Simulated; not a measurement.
# (Ge,Sn): SnGe

A 32-atom cell of (Ge,Sn) started in the diamond structure, site fractions Ge 0.500, Sn 0.500, short-range order -0.75 among the nearest mixed sites of the first mixed sublattice (0 is random, a negative value favours unlike neighbours), space group Cm at the end.

The mixing enthalpy is taken against the end members in the diamond type, relaxed in the same cell and mesh.

Calculation: PBE (plane waves to 420 eV, PAW). No spin–orbit coupling. Its k-point mesh 3×3×3, Fermi–Dirac width 0.01 eV.

volume per atom: 29.97 Å³
Ge–Sn bonds (within 1.22 times the sum of covalent radii): 2.693 Å on average, from 2.673 to 2.713 (56)
Ge–Ge bonds (within 1.22 times the sum of covalent radii): 2.543 Å on average, from 2.535 to 2.550 (4)
Sn–Sn bonds (within 1.22 times the sum of covalent radii): 2.822 Å on average, from 2.817 to 2.829 (4)
mixing enthalpy per site of the mixed sublattice: 33 meV
departure of the mean lattice parameter from Vegard's line: under 0.15 %, inside the noise of the relaxations
PBE gap over the mesh and listed points off it: closed or nearly so

```
CELL_PARAMETERS angstrom
     -6.21608     6.20942     6.22306
      6.20512    -6.20245     6.20512
      6.22306     6.20942    -6.21608
ATOMIC_POSITIONS crystal
  Ge 0.00252 0.24821 0.74885
  Ge 0.99889 0.49915 0.49694
  Ge 0.00291 0.75082 0.25368
  Ge 0.25008 0.00110 0.74850
  Ge 0.01477 0.01640 0.01477
  Ge 0.24617 0.24864 0.48507
  Ge 0.25005 0.48688 0.25005
  Ge 0.50021 0.75300 0.75131
  Ge 0.25368 0.75082 0.00291
  Ge 0.49745 0.99419 0.49745
  Ge 0.48507 0.24864 0.24617
  Sn 0.75213 0.50287 0.75213
  Ge 0.49694 0.49915 0.99889
  Ge 0.75131 0.75300 0.50021
  Ge 0.74850 0.00110 0.25008
  Ge 0.74885 0.24821 0.00252
  Sn 0.24900 0.49755 0.00271
  Sn 0.24875 0.75062 0.74985
  Sn 0.25130 0.00312 0.49957
  Sn 0.49699 0.24911 0.99977
  Ge 0.25063 0.25138 0.25063
  Sn 0.48672 0.49795 0.74561
  Sn 0.49740 0.74362 0.49740
  Sn 0.75428 0.00113 0.00340
  Sn 0.49957 0.00312 0.25130
  Sn 0.74992 0.23810 0.74992
  Sn 0.74561 0.49795 0.48672
  Sn 0.01457 0.76579 0.01457
  Sn 0.74985 0.75062 0.24875
  Sn 0.00340 0.00113 0.75428
  Sn 0.99977 0.24911 0.49699
  Sn 0.00271 0.49755 0.24900
```
